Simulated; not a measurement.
MgTe in the zinc blende type, held in plane at the (001) lattices named and relaxed along the normal. Left out are strains over 5 % and unequal in-plane strains.

Levels used, each named beside its values: PBE (plane waves to 420 eV, PAW); PBE with spin-orbit coupling (plane waves to 420 eV, PAW); HSE06 (plane waves to 420 eV, PAW); HSE06 with spin-orbit coupling (plane waves to 420 eV, PAW). Geometries and values that name no level are of the first. Values not marked SOC have no spin–orbit coupling. HSE06 ran on meshes of its own (5×5×3, 4×4×3); its edges and gaps are taken over the mesh and over extra points off it, mostly where PBE has its edges.

```tsv
in-plane lattice of	in-plane strain (%)	strain along the normal (%)
CdSe	-4.810	5.87
GaSb	-4.420	5.42
MgTe -2 %	-2.000	2.50
CdTe -3 %	-1.390	1.71
MgTe -1 %	-1.000	1.22
CdTe	1.660	-2.27
InSb	2.020	-2.78
HgTe	2.210	withheld
CdTe +1 %	2.680	-3.70
MgTe +3 %	3.000	-4.17
CdTe +2 %	3.700	-5.19
```

Problem. Fit y = a + b x to the rows shown by least squares, with x the second column and y the third, and predict the withheld row.

Solution. The fit gives a = -0.212 and b = -1.30, with a root-mean-square miss of 0.114 on the rows shown. At x = 2.210 it predicts -3.09; the run gives -3.03, a miss of -0.06.
